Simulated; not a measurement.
The reference is AlAs in the zinc blende structure (space group F-43m, No. 216; a = 5.675 Å).

Perturbation: every As is replaced by N, then cell and atoms are relaxed.

Levels (PAW): PBEsol (420 eV, scalar-relativistic without spin-orbit coupling); r2SCAN (500 eV, no spin-orbit coupling); HSE06 (420 eV, no spin-orbit coupling).

One geometry, relaxed with PBEsol, under each level:

```tsv
level	band gap	lowest conduction level above the VBM at special points	electron mass	pressure
PBEsol	3.19 eV	X 3.19 eV; Γ 4.06 eV; K 5.04 eV; U 5.04 eV	0.52 mₑ along k, 0.32 mₑ across (at X)	-0.01 GPa
r2SCAN	3.94 eV	X 3.94 eV; Γ 4.79 eV; K 5.82 eV; U 5.82 eV	0.51 mₑ along k, 0.33 mₑ across (at X)	-1.13 GPa
HSE06	…	…	–	–
```

Give the withheld HSE06 results.


- HSE06, band gap: 4.55 eV
- HSE06, lowest conduction level above the VBM at special points: X 4.55 eV; Γ 5.49 eV; K 6.48 eV

Single points use the geometry relaxed with PBEsol. Their cutoffs differ, which shifts pressures a little. HSE06 was sampled on its mesh, a few special points and the semilocal edge points, so its gap is an upper bound. Masses are band curvatures over ±0.01 Å⁻¹ around the edge. Along k means along the line from Γ to the band edge. No phonon test of stability was made. This is not the structure that AlN has at room temperature and ambient pressure.
